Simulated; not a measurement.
We consider cubic perovskite TlCdF3, described by r²SCAN+SOC (PAW).

Settings: plane-wave cutoff 560 eV, 8×8×8 k mesh, Fermi–Dirac smearing 0.01 eV, PAW data made under PBE.

Energies at three volumes about the minimum:

| V (Å³/atom) | E − E_lowest (meV/atom) |
|---|---|
| 16.778 | 1.55 |
| 17.121 | 0.00 |
| 17.463 | 1.44 |

Fit a parabola by hand: where is the minimum, what lattice constant follows, and what is the bulk modulus?

Slopes: (0.00 − 1.55)/(17.121 − 16.778) = -4.519 and (1.44 − 0.00)/(17.463 − 17.121) = 4.211 meV/Å³. Curvature E″ = 2 × (4.211 − (-4.519))/(17.463 − 16.778) = 25.489 meV/Å⁶. From the middle of the first interval, the slope vanishes at V0 = 16.9495 − (-4.519)/25.489 = 17.127 Å³/atom. B = V0 E″ = 17.127 × 25.489 meV/Å³ × 0.1602 GPa per meV/Å³ = 69.9 GPa. With 5 atoms in the cube, a = (5 × 17.127)^(1/3) = 4.408 Å. The full Birch–Murnaghan fit to all volumes gives V0 = 17.120 Å³/atom and B0 = 69.9 GPa.
